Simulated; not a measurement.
Consider Ag in the fcc (Cu type) structure (space group Fm-3m, No. 225; a = 4.001 Å; relaxed with 0.1 eV smearing). Axes: x, y, z lie along the cube axes.

Level of theory: plane-wave PAW DFT at the LDA level (unnamed code 420 eV), scalar-relativistic without spin-orbit coupling.

Before the change:

The shortest interatomic distance is 2.829 Å.

The change: the cell is stretched by 1.50 % along z with no lateral relaxation; the atoms relax in the strained cell.

The neighbours within the xy plane stay at 2.829 Å, so the shortest interatomic distance does not change.

Task: What does the calculation give for the stress after the change?

Result: The stress (xx, yy, zz, yz, xz, xy; compression positive) comes out as (-1.8, -1.8, -2.4, 0.0, 0.0, 0.0) GPa.

Task: Predict the new energy relative to the base.

Result: The energy rises by 1.8 meV/atom.

No phonon test of stability was made.
